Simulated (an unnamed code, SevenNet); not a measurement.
**PbI2 (P6₃mc, No. 186): lattice parameter c by level of theory**

No measured value is used here.

| level (code) | value (Å) |
|---|---|
| SevenNet-0 | 15.930 |
| LDA (unnamed code) | 13.649 |
| PBE (unnamed code) | 15.640 |
| PBEsol (unnamed code) | 14.191 |
| PBE-D4 (unnamed code) | 13.998 |

Density-functional levels without +SOC have no spin–orbit coupling. SevenNet-0: it was trained on PBE and PBE+U data without a dispersion term, and its wide layer spacing is close to that of PBE. LDA: LDA has no dispersion term either, though it tends to give short spacings of layers, chains or molecules. PBE, PBEsol: the cell comes from a level without a dispersion term, which matters for the spacing of layers, chains or molecules. The unnamed code's density-functional and Hartree–Fock values are scalar-relativistic unless marked +SOC, with PAW data made under PBE.

Machine-learned potentials (SevenNet-0) are trained on DFT data: a solid inside that data is no test of them.

The unnamed code is an electronic-structure program.
